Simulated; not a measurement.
ZnGeP2: pressure series

Consider ZnGeP2 in the chalcopyrite structure (space group I-42d, No. 122).

```
CELL_PARAMETERS angstrom
     -2.68698     2.68698     5.31275
      2.68698    -2.68698     5.31275
      2.68698     2.68698    -5.31275
ATOMIC_POSITIONS crystal
  Zn 0.00000 0.00000 0.00000
  Zn 0.75000 0.25000 0.50000
  Ge 0.50000 0.50000 0.00000
  Ge 0.25000 0.75000 0.50000
  P  0.87500 0.87461 0.49961
  P  0.12539 0.62500 0.00039
  P  0.37500 0.37539 0.50039
  P  0.62461 0.12500 0.99961
```

Cell and atoms are relaxed at each pressure.

Method: plane-wave PAW DFT at the LDA level (unnamed code 420 eV), no SOC.

```csv
variant,band gap,hole mass,lattice parameter a,c/a ratio
base,1.00 eV,"0.099 mₑ along c, 0.32 mₑ across (at Γ)",5.374 Å,1.977
pressure −2 GPa,1.04 eV,–,5.416 Å,1.977
pressure −1 GPa,1.02 eV,"0.094 mₑ along c, 0.33 mₑ across (at Γ)",5.394 Å,1.977
pressure 0.9 GPa,…,…,…,1.977
pressure 2.1 GPa,0.97 eV,"0.11 mₑ along c, 0.31 mₑ across (at Γ)",5.334 Å,1.977
pressure 4.5 GPa,0.93 eV,"0.12 mₑ along c, 0.30 mₑ across (at Γ)",5.293 Å,1.977
pressure 9 GPa,0.86 eV,"0.13 mₑ along c, 0.28 mₑ across (at Γ)",5.226 Å,1.977
pressure 15 GPa,0.78 eV,"0.14 mₑ along c, 0.26 mₑ across (at Γ)",5.152 Å,1.977
pressure 22.5 GPa,0.68 eV,"0.16 mₑ along c, 0.24 mₑ across (at Γ)",5.075 Å,1.976
pressure 30 GPa,0.59 eV,"0.17 mₑ along c, 0.23 mₑ across (at Γ)",5.011 Å,1.975
```

Q: Complete the table.

A: 
- pressure 0.9 GPa, band gap: 0.99 eV
- pressure 0.9 GPa, hole mass: 0.10 mₑ along c, 0.32 mₑ across (at Γ)
- pressure 0.9 GPa, lattice parameter a: 5.356 Å

Load acts through the strain it causes; cell and atoms are relaxed under it. Effective masses come from finite differences of ±0.01 Å⁻¹. No phonon test of stability was made. No other phases were tried under pressure.
